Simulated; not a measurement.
Cell and atoms of amorphous Si18Na12O42: The frame is taken from the quench, at a set temperature of 300 K (mean kinetic temperature of the stretch 317 K), run with the CHGNet potential and a short-range wall. O atoms were pushed apart under 1.9 Å during the dynamics, to hinder bonds among them. The volume is set by the preparation, not predicted. It is a model cell: composition and starting density were chosen by hand, and all elements were melted together. The stretch lasted under a few ps.

```yaml
crystal:
  lattice:
    - [10.09339, 0.00000, 0.00000]
    - [0.00000, 10.09339, 0.00000]
    - [0.00000, 0.00000, 10.09339]
  atoms:
    - { symbol: Si, position: [0.97417, 0.06480, 0.75561] }
    - { symbol: Si, position: [0.77038, 0.86425, 0.89537] }
    - { symbol: Si, position: [0.63897, 0.84698, 0.18881] }
    - { symbol: Si, position: [0.49510, 0.57188, 0.12777] }
    - { symbol: Si, position: [0.29114, 0.20518, 0.42004] }
    - { symbol: Si, position: [0.26229, 0.00822, 0.85581] }
    - { symbol: Si, position: [0.86467, 0.35287, 0.82567] }
    - { symbol: Si, position: [0.79538, 0.33605, 0.53684] }
    - { symbol: Si, position: [0.61631, 0.38706, 0.95470] }
    - { symbol: Si, position: [0.25149, 0.42441, 0.20703] }
    - { symbol: Si, position: [0.34947, 0.24626, 0.98159] }
    - { symbol: Si, position: [0.50157, 0.86064, 0.71018] }
    - { symbol: Si, position: [0.94295, 0.63952, 0.78380] }
    - { symbol: Si, position: [0.46524, 0.08278, 0.20644] }
    - { symbol: Si, position: [0.93114, 0.56228, 0.51990] }
    - { symbol: Si, position: [0.00657, 0.12232, 0.47141] }
    - { symbol: Si, position: [0.11632, 0.68189, 0.30839] }
    - { symbol: Si, position: [0.44518, 0.57405, 0.83331] }
    - { symbol: Na, position: [0.09069, 0.85690, 0.60347] }
    - { symbol: Na, position: [0.70521, 0.70432, 0.45866] }
    - { symbol: Na, position: [0.54302, 0.35469, 0.35807] }
    - { symbol: Na, position: [0.88765, 0.74104, 0.16368] }
    - { symbol: Na, position: [0.14935, 0.99597, 0.17271] }
    - { symbol: Na, position: [0.51655, 0.29884, 0.67824] }
    - { symbol: Na, position: [0.24155, 0.59789, 0.60816] }
    - { symbol: Na, position: [0.82716, 0.11896, 0.18378] }
    - { symbol: Na, position: [0.18118, 0.71540, 0.99826] }
    - { symbol: Na, position: [0.37405, 0.86462, 0.39810] }
    - { symbol: Na, position: [0.17261, 0.31481, 0.70758] }
    - { symbol: Na, position: [0.69575, 0.01807, 0.47346] }
    - { symbol: O, position: [0.24822, 0.92098, 0.98440] }
    - { symbol: O, position: [0.63484, 0.88755, 0.81292] }
    - { symbol: O, position: [0.08706, 0.70370, 0.78423] }
    - { symbol: O, position: [0.27805, 0.17244, 0.85549] }
    - { symbol: O, position: [0.77072, 0.36397, 0.70117] }
    - { symbol: O, position: [0.96181, 0.65341, 0.39214] }
    - { symbol: O, position: [0.39098, 0.50435, 0.23994] }
    - { symbol: O, position: [0.93909, 0.04405, 0.60004] }
    - { symbol: O, position: [0.25551, 0.36591, 0.05224] }
    - { symbol: O, position: [0.93502, 0.26700, 0.49320] }
    - { symbol: O, position: [0.95175, 0.48489, 0.84807] }
    - { symbol: O, position: [0.73878, 0.87076, 0.31063] }
    - { symbol: O, position: [0.98297, 0.05558, 0.33260] }
    - { symbol: O, position: [0.41416, 0.62241, 0.99878] }
    - { symbol: O, position: [0.53987, 0.85882, 0.55775] }
    - { symbol: O, position: [0.59823, 0.51027, 0.85315] }
    - { symbol: O, position: [0.21363, 0.72155, 0.42457] }
    - { symbol: O, position: [0.86396, 0.64865, 0.64228] }
    - { symbol: O, position: [0.04814, 0.48232, 0.58323] }
    - { symbol: O, position: [0.13268, 0.53866, 0.22532] }
    - { symbol: O, position: [0.59345, 0.44587, 0.10265] }
    - { symbol: O, position: [0.36801, 0.13540, 0.09468] }
    - { symbol: O, position: [0.72950, 0.87904, 0.05394] }
    - { symbol: O, position: [0.34956, 0.46600, 0.77544] }
    - { symbol: O, position: [0.58274, 0.68686, 0.20806] }
    - { symbol: O, position: [0.66911, 0.25266, 0.49952] }
    - { symbol: O, position: [0.79604, 0.48412, 0.46871] }
    - { symbol: O, position: [0.60127, 0.16298, 0.21189] }
    - { symbol: O, position: [0.36680, 0.08277, 0.34825] }
    - { symbol: O, position: [0.49475, 0.92404, 0.18377] }
    - { symbol: O, position: [0.12695, 0.01422, 0.76669] }
    - { symbol: O, position: [0.76606, 0.33054, 0.95062] }
    - { symbol: O, position: [0.43889, 0.71489, 0.75938] }
    - { symbol: O, position: [0.38292, 0.97292, 0.73378] }
    - { symbol: O, position: [0.49306, 0.28375, 0.91605] }
    - { symbol: O, position: [0.08587, 0.79237, 0.19600] }
    - { symbol: O, position: [0.16469, 0.14482, 0.50637] }
    - { symbol: O, position: [0.86795, 0.97393, 0.83945] }
    - { symbol: O, position: [0.96703, 0.21838, 0.80636] }
    - { symbol: O, position: [0.37471, 0.29055, 0.51811] }
    - { symbol: O, position: [0.23444, 0.29440, 0.29636] }
    - { symbol: O, position: [0.83620, 0.71779, 0.89261] }
```

These are PBE, scalar-relativistic without spin-orbit coupling (plane waves to 420 eV, PAW) values and carry that method's errors. Sampling: the zone centre alone; Fermi-Dirac width 0.02 eV; no spin polarisation.

Task: What static pressure (without the ions' kinetic part) does the frame have on this sampling and cutoff?

Result: 1.59 GPa

Task: What forces act on the atoms?

Result: 
```tsv
atom	Fx	Fy	Fz
Si1	0.00	-0.39	1.14
Si2	-2.18	-1.10	0.04
Si3	-0.23	-0.07	1.06
Si4	-0.33	0.69	1.54
Si5	-0.56	0.85	1.62
Si6	1.47	-1.13	-1.44
Si7	1.96	-0.59	-0.13
Si8	-0.81	-1.04	-0.11
Si9	-0.83	-0.19	0.29
Si10	-1.01	0.98	-0.39
Si11	-0.85	0.82	-0.16
Si12	0.34	0.05	0.90
Si13	0.81	0.10	1.28
Si14	2.01	0.37	1.73
Si15	1.36	-0.35	-0.23
Si16	-0.10	1.39	-1.18
Si17	-2.03	0.76	0.38
Si18	-0.24	0.05	1.33
Na19	0.31	-0.69	-0.30
Na20	-0.40	0.35	0.14
Na21	0.12	-0.29	-0.13
Na22	-0.37	-0.17	0.14
Na23	-0.01	0.04	0.20
Na24	-0.18	-0.11	-0.25
Na25	-0.02	-0.34	0.34
Na26	-0.50	-0.07	0.34
Na27	0.06	-0.03	-0.23
Na28	0.34	-0.23	0.26
Na29	0.27	0.55	-0.47
Na30	-0.23	0.31	0.02
O31	0.19	0.82	-0.76
O32	-1.24	-0.30	-0.94
O33	-0.43	0.21	-0.13
O34	0.26	1.01	1.54
O35	-0.06	-0.39	-1.58
O36	1.01	1.01	-1.39
O37	0.56	0.35	-0.43
O38	-0.26	-1.06	0.12
O39	0.85	-0.39	-0.47
O40	-0.16	-0.08	-0.08
O41	-0.20	0.20	0.23
O42	-0.90	-0.26	-0.98
O43	-0.01	0.10	-0.23
O44	0.19	-0.41	-0.64
O45	0.48	-0.16	-0.18
O46	-0.15	0.54	-0.54
O47	0.71	0.14	0.51
O48	-0.68	1.12	0.05
O49	0.53	-0.23	0.10
O50	1.23	-1.44	-0.34
O51	0.28	0.10	0.26
O52	-1.10	0.35	-0.68
O53	0.05	0.11	-0.01
O54	-0.31	0.23	-0.32
O55	-0.02	-0.08	-1.05
O56	-0.09	-0.55	0.03
O57	-0.45	-0.32	-0.25
O58	-0.52	-0.10	0.32
O59	1.05	-1.15	-1.75
O60	-0.09	-0.42	0.19
O61	-1.90	-0.45	-0.65
O62	-0.12	-0.91	0.65
O63	0.33	0.52	-0.66
O64	-0.67	-0.39	1.69
O65	1.55	0.33	0.78
O66	0.64	-1.06	0.39
O67	-0.30	-0.49	-0.10
O68	1.68	1.62	-0.10
O69	-0.72	1.10	0.47
O70	0.40	0.55	-0.07
O71	-0.57	0.24	-0.21
O72	0.78	-0.54	-0.48
```
(forces in eV/Å)
